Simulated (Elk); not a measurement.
# Short convergence ladders for Zr (P-3m1, 2 atoms in the cell)

```
Zr
1.0
    1.62308    -2.81125     0.00000
    1.62308     2.81125     0.00000
    0.00000     0.00000     5.17575
Zr
2
Cartesian
  1.62308   0.93708   1.34394
  1.62308  -0.93708   3.88181
```

Base method: Elk with PBE, all-electron FP-LAPW, Elk's shipped species files, APW+lo basis with extra local orbitals.

Base settings: xctype = 20; rgkmax = 7.5; swidth = 0.00367493 Ha; ngridk = 4 4 3; tforce = true; gmaxvr = 18 1/bohr; lmaxapw = 10; lmaxo = 8; nxlo = 2; lorbcnd = true.

**The setting gmaxvr**

The mesh stays at the base's, so the ladder's end is converged at best in this setting alone.

Only quantities that move along the ladder and can be compared are tabulated.

| gmaxvr | free energy less the last step's (meV/atom) |
|---|---|
| 8 1/bohr | -1.09 |
| 10 1/bohr | -0.97 |
| 12 1/bohr | -0.83 |
| 14 1/bohr | -0.73 |
| 16 1/bohr | -0.63 |
| 18 1/bohr | -0.25 |
| 20 1/bohr | -0.18 |
| 24 1/bohr | 0.00 |

State of the free energy at the end of the ladder: still drifting one way, by 0.25 meV/atom over the last two steps, so the last step is no safe reference.

**The setting lmaxo**

lmaxi is 3 at lmaxo = 3 and stays at 4 on all other steps.

The mesh stays at the base's, so the ladder's end is converged at best in this setting alone.

Only quantities that move along the ladder and can be compared are tabulated.

These are the values that this program gave, and no reference: the integrated charge misses the electron count noticeably.

```tsv
lmaxo	free energy less the last step's (meV/atom)
3	1.14
4	-1.91
5	-0.88
7	-0.16
8	0.00
```

Coarsest lmaxo that holds the free energy within 0.5 meV/atom of the last step, with all finer ones: 7; the step before is off by 0.88 meV/atom.

On the base run: the starting cell has typed, rounded lattice constants, without a prior relaxation at this level. Its lattice was rescaled by up to half a per cent. One atom was moved a little off its site on purpose. Values depend on the basis (sphere radii, cutoffs, local orbitals), which need not be converged. Without a gap this mesh is coarse (it stands for a supercell whose shortest vector is 13 Å).
